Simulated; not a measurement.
# Response to strain in MgB2

Base system: MgB$_{2}$ (space group P6/mmm, No. 191; a = 3.075 Å, c = 3.525 Å; relaxed with 0.1 eV smearing). Axes: x lies along a and z along c of the hexagonal cell.

Strains are applied to the cell and any free atomic positions relax; under biaxial strain the out-of-plane vector relaxes too; under stress the whole cell relaxes.

Method: PBE, PAW, 420 eV (spin-orbit coupling left out).

Notes on the quantities. pressure: mean of the normal stresses, compression positive.

```tsv
case	pressure	shortest interatomic distance	space group
base	0.0 GPa	1.776 Å	P6/mmm (No. 191)
biaxial strain −1.13 %, plane normal [001], relaxed out of plane	3.8 GPa	1.755 Å	P6/mmm (No. 191)
biaxial strain −0.61 %, plane normal [001], relaxed out of plane	___	1.765 Å	P6/mmm (No. 191)
biaxial strain +0.42 %, plane normal [001], relaxed out of plane	-1.3 GPa	___	P6/mmm (No. 191)
biaxial strain +4.84 %, plane normal [001], relaxed out of plane	-12.5 GPa	1.861 Å	P6/mmm (No. 191)
isotropic strain −5.37 %	___	1.680 Å	P6/mmm (No. 191)
isotropic strain +4.79 %	-16.5 GPa	1.861 Å	P6/mmm (No. 191)
uniaxial strain ε_xx = −1.09 %	1.9 GPa	1.764 Å	Cmmm (No. 65)
uniaxial stress, 3 GPa compression along z	–	1.777 Å	P6/mmm (No. 191)
uniaxial stress, 5 GPa compression along z	–	1.778 Å	P6/mmm (No. 191)
```

Task: Complete the table.

Result: 
- biaxial strain −0.61 %, plane normal [001], relaxed out of plane, pressure: 2.0 GPa
- biaxial strain +0.42 %, plane normal [001], relaxed out of plane, shortest interatomic distance: 1.783 Å
- isotropic strain −5.37 %, pressure: 33.9 GPa

Beyond what the load breaks, stability against distortions was not tested. The final runs are not spin-polarised.
